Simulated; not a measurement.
Start from CdGeAs2 in the chalcopyrite structure (space group I-42d, No. 122; a = 6.0477 Å, c = 11.4884 Å). Axes: x, y, z lie along a, b, c of the conventional cell.

Calculations: PBE (PAW; 420 eV plane waves; scalar-relativistic without spin-orbit coupling).

Perturbation: the cell is stretched by 3.00 % along z with no lateral relaxation, atoms relaxed at fixed cell.

Question: Predict the stress tensor and what it implies for the stiffness.

Answer: Stress of the strained cell less that of the base (GPa, compression positive):
```
  -1.10    0.00    0.00
   0.00   -1.10    0.00
   0.00    0.00   -2.06
```

Then −Δσ_ii/ε with ε = 0.0300 gives secant stiffness values (nonlinear terms included at this strain): C33 ≈ 69 GPa, C13 ≈ 37 GPa and C23 ≈ 37 GPa.

As a check, the harmonic strain energy −½ V₀ Δσ:ε is 5.1 meV/atom; the computed energy rise is 5.1 meV/atom.

Stability against distortions was not tested.
